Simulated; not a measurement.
The parent structure is CuI in the zinc blende structure (space group F-43m, No. 216).

```
CELL_PARAMETERS angstrom
      0.00000     3.01151     3.01151
      3.01151     0.00000     3.01151
      3.01151     3.01151     0.00000
ATOMIC_POSITIONS crystal
  I  0.75000 0.75000 0.75000
  Cu 0.00000 0.00000 0.00000
```

The other end (x = 1) is AgI in the zinc blende structure (space group F-43m, No. 216): 35.55 Å³/atom, gap 1.82 eV.

Level of theory: r2SCAN, PAW, 500 eV (spin-orbit coupling left out).

Base values:

| Property | Result |
|---|---|
| Band gap | 1.67 eV |
| Valence-band top at Γ | 0.00, 0.00, 0.00 eV |

The change: a fraction x = 0.75 of the Cu sites is given to Ag, ordered in a cell of 8 atoms (starting symmetry P-4m2) and fully relaxed.

Tabulated Pauling electronegativity and covalent radius: Cu 1.90, 1.32 Å; Ag 1.93, 1.45 Å.

Starting cell:

```
CELL_PARAMETERS angstrom
      0.00000    -3.22330    -3.22330
      0.00000    -3.22330     3.22330
    -12.89320     0.00000     0.00000
ATOMIC_POSITIONS crystal
  I  0.50000 0.00000 0.62500
  I  0.00000 0.50000 0.37500
  I  0.50000 0.00000 0.12500
  I  0.00000 0.50000 0.87500
  Cu 0.00000 0.00000 0.00000
  Ag 0.50000 0.50000 0.75000
  Ag 0.00000 0.00000 0.50000
  Ag 0.50000 0.50000 0.25000
```

**Question.** Predict the new band gap and valence-band top at Γ.

**Answer.** The band gap decreases by 0.164 eV (1.67 eV → 1.50 eV); the valence-band top at Γ (three highest levels, from the VBM) changes from 0.00, 0.00, 0.00 eV to 0.00, 0.00, -0.04 eV.

These are small ordered cells, not random alloys; other orderings at the same x differ. Spin-orbit coupling, missing from the scalar runs, can matter with I. Stability against distortions was not tested. All final runs are without spin polarisation.
